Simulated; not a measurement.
# Competing hops of Al-vacancy pair in monoclinic ZrO2, charge state +1

Defect: Al-vacancy pair (Al on one host Zr site, one O site vacant) in monoclinic ZrO2, charge state +1. The numbers are results of PBE, PAW (plane waves to 420 eV), not measurements.

Cell of 96 host sites held at the relaxed PBE lattice; the Γ point alone; Fermi-Dirac width 0.01 eV, spin-restricted; finite-size errors left in. No zero-point or tunnelling terms. The charge state is imposed; whether it is stable for some Fermi level was not computed. Forms of the defect that were not tried may lie lower.

Barriers: single points on a 2×2×2 k-point mesh shifted by half a step at the bands' geometries.

```csv
Route,Start site over the lowest site run (eV),Hop (Å),Forward barrier (eV),Backward barrier (eV),Neighbours at the start,Neighbours at the saddle,Saddle order,"Forward, on the band's own sampling (eV)"
one O atom jumps into the vacancy from a nearby O site (Al-vacancy distance between ideal sites 2.06 → 4.59 Å) (strongly reconstructed ends),0.00,1.96,0.78,0.13,"O at 2.61, O at 2.69; Zr at 2.09, Zr at 2.12, Zr at 2.17 Å","Zr at 1.90, Zr at 1.92 Å",not checked,0.78
one O atom jumps into the vacancy from a nearby O site (Al-vacancy distance between ideal sites 2.06 → 2.17 Å),0.00,2.57,1.10,1.06,"Al at 1.92; O at 2.44, O at 2.47; Zr at 2.06, Zr at 2.11 Å",Al at 1.94; Zr at 2.19 Å,not checked,1.12
one O atom jumps into the vacancy from a nearby O site (Al-vacancy distance between ideal sites 2.06 → 3.84 Å),0.00,2.61,1.25,0.51,"O at 2.59, O at 2.63; Zr at 2.07, Zr at 2.08, Zr at 2.22 Å","O at 2.52, O at 2.54; Zr at 2.03, Zr at 2.24, Zr at 2.57 Å",not checked,1.26
one O atom jumps into the vacancy from a nearby O site (Al-vacancy distance between ideal sites 2.06 → 2.08 Å),0.00,2.82,1.36,1.37,"Al at 1.88; Zr at 2.07, Zr at 2.19 Å",Al at 1.80 Å,not checked,1.40
```

Paths come from CI-NEB runs. Of the routes that converged and passed our checks, the lowest saddle point lies 0.78 eV above the lowest of the sites run (one O atom jumps into the vacancy from a nearby O site (Al-vacancy distance between ideal sites 2.06 → 4.59 Å) (strongly reconstructed ends)); other sites, such as split forms, and other routes may lie lower.  A further band (one O atom jumps into the vacancy from a nearby O site (Al-vacancy distance between ideal sites 2.06 → 2.27 Å), 2.10 Å) gave 0.51 eV forward on its own sampling, 0.51 eV above the lowest site run, but one of its ends is hardly a minimum (the way back has under 0.02 eV), so it is not taken as a result.

The whole set of runs took about 2.9 core-hours (a rough figure).
